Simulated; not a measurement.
# ZrO2: response to strain

Start from ZrO2 (space group P4_2/nmc, No. 137; a = 3.621 Å, c = 5.283 Å). Axes: x, y, z lie along a, b, c of the conventional cell.

Strains are applied to the cell and any free atomic positions relax; under biaxial strain the out-of-plane vector relaxes too.

Method: PBE, scalar-relativistic without spin-orbit coupling.

Notes on the quantities. pressure: mean of the normal stresses, compression positive.

```csv
change,smallest direct gap,electron mass,pressure,gap character
base,4.13 eV,"2.3 mₑ along c, 0.61 mₑ across (at Γ)",0.00 GPa,"indirect, k = (0.222, 0.222, 0) in the run's primitive reciprocal basis → Γ"
"biaxial strain −4.02 %, plane normal [001], relaxed out of plane",4.42 eV,"2.4 mₑ out of plane, 0.71 mₑ in plane (at Γ)",15.74 GPa,"indirect, A → Γ"
"biaxial strain −1.39 %, plane normal [001], relaxed out of plane",4.23 eV,"2.3 mₑ out of plane, 0.64 mₑ in plane (at Γ)",5.07 GPa,"indirect, Z → Γ"
"biaxial strain +0.38 %, plane normal [001], relaxed out of plane",4.11 eV,"2.3 mₑ out of plane, 0.61 mₑ in plane (at Γ)",-1.31 GPa,"indirect, k = (0.222, 0.222, 0) in the run's primitive reciprocal basis → Γ"
"biaxial strain +1.95 %, plane normal [001], relaxed out of plane",3.79 eV,"2.3 mₑ out of plane, 0.58 mₑ in plane (at Γ)",-6.40 GPa,"indirect, k = (0.222, 0.222, 0) in the run's primitive reciprocal basis → Γ"
"biaxial strain +3.48 %, plane normal [001], relaxed out of plane",3.49 eV,"2.3 mₑ out of plane, 0.57 mₑ in plane (at Γ)",-10.84 GPa,"indirect, k = (0.222, 0.222, 0) in the run's primitive reciprocal basis → Γ"
isotropic strain −2.74 %,4.26 eV,"2.1 mₑ along c, 0.59 mₑ across (at Γ)",17.57 GPa,"indirect, A → Γ"
isotropic strain +1.28 %,4.07 eV,"2.4 mₑ along c, 0.61 mₑ across (at Γ)",-5.98 GPa,–
isotropic strain +2.75 %,3.98 eV,"2.5 mₑ along c, 0.61 mₑ across (at Γ)",-11.49 GPa,–
```

Masses are band curvatures over ±0.01 Å⁻¹ around the edge. No phonon test of stability was made. This is not the structure that ZrO2 has at room temperature and ambient pressure.
